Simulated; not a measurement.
A periodic cell of AlN (wurtzite) whose third vector is tilted, so that it holds one planar fault; atoms relaxed along the normal.

```
CELL_PARAMETERS angstrom
      3.13015     0.00000     0.00000
      1.56508     5.70368     0.00000
     -1.30423    -2.02650    14.31038
ATOMIC_POSITIONS crystal
  Al 0.88732 0.95767 0.87876
  N  0.39739 0.00127 0.95525
  Al 0.34869 0.31986 0.02069
  N  0.67194 0.47214 0.97922
  Al 0.62323 0.79071 0.04460
  N  0.13336 0.83441 0.12136
  Al 0.00098 0.15247 0.18531
  N  0.40906 0.30697 0.15010
  Al 0.27642 0.62467 0.21302
  N  0.78615 0.66775 0.28806
  Al 0.65365 0.98565 0.35155
  N  0.06161 0.13997 0.31582
  Al 0.92913 0.45789 0.37937
  N  0.43884 0.50095 0.45435
  Al 0.30635 0.81886 0.51787
  N  0.71430 0.97317 0.48212
  Al 0.58181 0.29108 0.54565
  N  0.09153 0.33416 0.62066
  Al 0.95903 0.65205 0.68413
  N  0.36698 0.80637 0.64840
  Al 0.23451 0.12430 0.71198
  N  0.74422 0.16737 0.78698
  Al 0.61162 0.48511 0.85002
  N  0.01967 0.63957 0.81470
```

k-points: Γ-centred 9×5×2 mesh; occupations: Fermi-Dirac, 0.050 eV; spin polarisation not allowed. No spin-orbit coupling.

Q: By how much is the crystal slipped, and what fault energy does PBE run with an electronic-structure code give against the unslipped cell?

A: On the pyramidal I {10-11} plane the upper crystal moved by 1/12 of 1/3<11-20>, a shift of (0.26, 0.00) Å; the fault energy is 556 mJ/m² at the held height of the stack.
